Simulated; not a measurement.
Base system: Au in the fcc (Cu type) structure (space group Fm-3m, No. 225; relaxed with 0.1 eV smearing).

```xyz
1
Lattice="0.0000 2.0789 2.0789 2.0789 0.0000 2.0789 2.0789 2.0789 0.0000" Properties=species:S:1:pos:R:3 pbc="T T T"
Au     0.0000     0.0000     0.0000
```

Cartesian axes are those of the cell as printed.

Calculations: PBE, PAW, 420 eV (without spin-orbit coupling).

One thing is altered: compressive biaxial strain of 2.00 % in the plane normal to [001], as in epitaxy on a mismatched substrate; the out-of-plane cell vector and the atoms relax.

Q: Predict the new out-of-plane strain, in-plane stress and energy relative to the base.

A: The out-of-plane strain comes out as +3.47 %; the mean in-plane stress (compression positive) comes out as +1.5 GPa; the energy increases by 2.9 meV/atom.

Whether these cells are dynamically stable was not tested.
